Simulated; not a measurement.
Start of a relaxation of cubic SrTiO3 (1 1 0) on silicon (1 1 0) (film strained to the substrate, started from cuts of the bulks and a machine-learned relaxation; slabs Si16 and Sr4Ti4O10, which can lie off the formulas), prepared with a machine-learned potential:

```
CELL_PARAMETERS angstrom
      3.86787     0.00000     0.00250
      3.86787     5.47000     0.00531
      0.66193     0.46957    26.86546
ATOMIC_POSITIONS crystal
  Si 0.24583 0.49456 0.11837
  Si 0.49594 0.74480 0.11587
  Si 0.27115 0.98477 0.04232
  Si 0.52929 0.21862 0.05342
  Si 0.22454 0.48322 0.26126
  Si 0.47499 0.73281 0.26092
  Si 0.23421 0.98913 0.18898
  Si 0.48406 0.23906 0.18971
  Si 0.21329 0.46851 0.40459
  Si 0.46358 0.71837 0.40458
  Si 0.21822 0.97586 0.33284
  Si 0.46850 0.22556 0.33290
  Si 0.21711 0.45359 0.54839
  Si 0.48687 0.69510 0.54637
  Si 0.21280 0.96019 0.47656
  Si 0.46220 0.20960 0.47627
  Sr 0.67295 0.22216 0.64725
  Ti 0.65918 0.72902 0.64029
  O  0.12074 0.75981 0.64388
  Sr 0.14116 0.72997 0.74787
  Ti 0.14508 0.22601 0.74618
  O  0.40557 0.97128 0.69487
  O  0.91776 0.46216 0.68552
  O  0.63313 0.23777 0.74540
  Sr 0.63222 0.22231 0.84959
  Ti 0.63566 0.71853 0.85146
  O  0.87736 0.48537 0.79654
  O  0.37596 0.98652 0.80043
  O  0.13034 0.72366 0.85113
  Sr 0.13026 0.70406 0.95185
  Ti 0.13365 0.20238 0.95619
  O  0.39037 0.95401 0.90859
  O  0.87551 0.46829 0.90491
  O  0.61156 0.22441 0.94975
```

Calculation: PBE (plane waves to 420 eV, PAW). Spin–orbit coupling is left out; the runs are not spin-polarised. Its k-point mesh 7×4×1, Fermi–Dirac width 0.05 eV.

Held fixed: cell quantities a, b, gamma; free forces relaxed under 0.04 eV/Å.

Q: What does it relax into, and how much energy is released?

A: The energy falls by 0.643 eV, and the end has space group P1.

```
CELL_PARAMETERS angstrom
      3.86731    -0.00016    -0.06593
      3.86705     5.46976    -0.09477
      0.18655     0.31406    26.89920
ATOMIC_POSITIONS crystal
  Si 0.11527 0.54159 0.11748
  Si 0.36780 0.79144 0.11776
  Si 0.11836 0.03649 0.04538
  Si 0.34472 0.29703 0.04543
  Si 0.13269 0.53670 0.26155
  Si 0.38178 0.78761 0.26186
  Si 0.12501 0.03892 0.18973
  Si 0.37374 0.29006 0.18954
  Si 0.14647 0.53285 0.40554
  Si 0.39565 0.78378 0.40617
  Si 0.13939 0.03492 0.33393
  Si 0.38870 0.28587 0.33366
  Si 0.17002 0.52289 0.54993
  Si 0.42099 0.78376 0.55032
  Si 0.15084 0.03306 0.47803
  Si 0.39855 0.28303 0.47771
  Sr 0.72342 0.15976 0.64271
  Ti 0.72135 0.66848 0.64536
  O  0.19578 0.68327 0.64849
  Sr 0.21216 0.67869 0.74715
  Ti 0.21213 0.17527 0.74603
  O  0.47967 0.90918 0.69545
  O  0.98719 0.38726 0.68553
  O  0.70966 0.17714 0.74507
  Sr 0.71842 0.17448 0.84905
  Ti 0.72342 0.67235 0.84962
  O  0.95318 0.43983 0.79441
  O  0.44865 0.94066 0.80115
  O  0.22266 0.67298 0.85006
  Sr 0.24564 0.66165 0.95289
  Ti 0.24095 0.16301 0.95070
  O  0.51733 0.89289 0.90819
  O  0.97496 0.41572 0.90204
  O  0.73448 0.16885 0.94708
```
